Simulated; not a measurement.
Band offset of CdSe/CdTe (001) on CdSe by the potential line-up, from a (001) superlattice of 4 double layers of CdSe and 8 of CdTe (both in the zinc blende type), in-plane lattice that of CdSe; the cell holds Cd12Se4Te8 (CdSe held in this type, which need not be the stable form). Offsets are the edge of CdTe less that of CdSe.

Levels used, each named beside its values: PBE (plane waves to 420 eV, PAW); HSE06 (plane waves to 420 eV, PAW). Geometries and values that name no level are of the first. Scalar-relativistic, without spin–orbit coupling; with elements this heavy it can move edges by tenths of an eV. Its k-point mesh 6×6×1, Fermi–Dirac width 0.01 eV. HSE06 ran on meshes of its own (5×5×3); its edges and gaps are taken over the mesh and over extra points off it, mostly where PBE has its edges.

| quantity (eV) | CdSe | CdTe |
|---|---|---|
| valence edge over the bulk's mean potential (HSE06) | -0.226 | -0.108 |
| conduction edge over the same (HSE06) | 1.184 | 1.203 |

In the superlattice the mean electrostatic potential energy in CdTe lies +0.655 eV against that in CdSe (PBE).

Task: Work out the offsets and the type of alignment.

Result: Valence: -0.108 − (-0.226) + (+0.655) = +0.773 eV. Conduction: 1.203 − (1.184) + (+0.655) = +0.674 eV. The junction is type II (staggered).
